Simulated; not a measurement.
# The (112) surface of silicon, 1 pair of surface atoms bonded, Cl on a paired Si at depth 0.0 Å, H on the other 5 dangling bonds (bottom of the slab: built like the top, H on every dangling bond, free)

Computed with PBE (plane waves to 420 eV, PAW).

Set-up: 56 atoms, 14.5 Å thick at the start with caps and adatoms; mesh 4x3x1; 0.025 eV smearing; dipole correction on; 4 atoms held, the rest relaxed; no symmetry held; no spin, no spin-orbit, no U. In PBE it lies 0.01 eV a 1x1 cell over the lowest computed structure of the same composition (1 pair of surface atoms bonded, Cl on a one-bond Si at depth 0.0 Å, H on the other 5 dangling bonds).

The gap of the slab on its k-mesh comes out as 1.11 eV and the highest filled level below the top vacuum level is 5.14 eV. The energy released by relaxation comes out as 1.09 eV. The cost is around 14 core-minutes (rough).
